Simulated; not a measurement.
Worked example: self-consistent single point of rocksalt GaN (Fm-3m, a high-pressure phase; 2 atoms in the cell) in the unnamed code.

Method: PBEsol, default PAW files made with PBE (plane waves; the unnamed code).

```yaml
crystal:
  lattice:
    - [0.00000, 2.14164, 2.14164]
    - [2.14164, 0.00000, 2.14164]
    - [2.14164, 2.14164, 0.00000]
  atoms:
    - { symbol: Ga, position: [0.00000, 0.00000, 0.00000] }
    - { symbol: N, position: [0.50000, 0.50000, 0.50000] }
```

Reference input (self-consistent single point, DFT, PBEsol, plane waves, default PAW files made with PBE): basis.ecutwfc = 420 eV; kpoints.mp_grid.grid = 10 10 10; hamiltonian.xc = pbesol; hamiltonian.pseudopotentials = {kind: paw} (the program's default PAW files); scf.occupations.method = fermi_dirac; scf.occupations.width = 0.01 eV. This run's input differs from it in these lines:

Unnamed-code input:
```diff
@@ -13,3 +13,4 @@
   mp_grid:
-    grid: [10, 10, 10]
+    grid: [9, 9, 9]
+    shift: [0.5, 0.5, 0.5]
 hamiltonian:
```

The program printed (abridged):

```
SCF iter   1: F=—  HF=-4121.973223 eV  |F-HF|=—  |Δ(HF+E_count)|=         —  Δρ=1.25e-2  dr2=2.99e-2  ethr=1.77e-3  ⟨swp⟩=4.6  Hψ=5760  notcnv=0
all-band conjugate gradients solve this SCF's bands
preconditioner: auto → none
SCF iter   2: F=—  HF=-4121.965616 eV  |F-HF|=—  |Δ(HF+E_count)|=   7.61e-3  Δρ=4.64e-3  dr2=4.70e-3  ethr=1.66e-4  ⟨swp⟩=2.0  Hψ=2120  notcnv=0
SCF iter   3: F=—  HF=-4121.964419 eV  |F-HF|=—  |Δ(HF+E_count)|=   1.20e-3  Δρ=1.07e-3  dr2=9.18e-5  ethr=2.61e-5  ⟨swp⟩=2.3  Hψ=1812  notcnv=0
SCF iter   4: F=—  HF=-4121.964328 eV  |F-HF|=—  |Δ(HF+E_count)|=   9.12e-5  Δρ=3.34e-4  dr2=8.21e-6  ethr=5.10e-7  ⟨swp⟩=2.0  Hψ=2076  notcnv=0
iter 5 did not close the SCF: its close was put off for the readings that it lacked (scf_convergence_deferred on its scf_iter line)
SCF iter   5: F=-4121.964328 eV  HF=-4121.964328 eV  |F-HF|=1.72e-8  |Δ(HF+E_count)|=   1.35e-7  Δρ=2.48e-5  dr2=7.02e-8  ethr=4.56e-8  ⟨swp⟩=2.0  Hψ=1809  notcnv=0
SCF iter   6: F=-4121.964328 eV  HF=-4121.964328 eV  |F-HF|=9.09e-13  |Δ(HF+E_count)|=   1.11e-8  Δρ=3.53e-6  dr2=1.03e-9  ethr=3.90e-10  ⟨swp⟩=2.4  Hψ=3653  notcnv=0
SCF 1 converged in 6 iterations: F = -4121.964328 eV  dr2 = 1.03e-9
Free energy (F): -4121.964328 eV
Internal energy: -4121.964328 eV  (E = F + TS)
E sigma→0 (E₀):  -4121.964328 eV
Fermi energy:    12.648727 eV
--- Forces (eV/Å), atoms counted from 1 ---
  atom   1  Ga    -0.00000000     0.00000000    -0.00000000
  atom   2  N      0.00000000     0.00000000     0.00000000
--- Stress (GPa, compression-positive) ---
       -9.410663      -0.007892      -0.007892
       -0.007892      -9.410663      -0.007892
       -0.007892      -0.007892      -9.410663
  P = ⅓ Tr σ = -9.4107 GPa (-94.107 kbar)
  The stress holds the Pulay correction. Without it, at fixed plane waves, as pw.x and ABINIT print it: P = -10.0251 GPa
```

The run converged in 6 iterations. Against the reference run the free energy is nearly the same (within 1 meV/atom), the pressure hardly changes (-9.42 to -9.41 GPa) and the gap on the mesh goes from 0.304 to 0.618 eV.

The starting cell comes from a database of computed structures (which also holds hypothetical and non-ambient phases and stackings), without a prior relaxation at this level. Its lattice was rescaled by up to half a per cent. The unnamed code's pressure includes its estimate of the finite-basis (Pulay) stress. Without the estimate this run gives -10.03 GPa. Another mesh or the band path of this cell gives a smaller gap, so this value is not converged in the mesh.

The mesh has a lower symmetry than the crystal, so small forces and shears that the space group forbids can appear.

The gap differs because the two meshes sample different k-points, and the shifted one leaves out Γ and X.
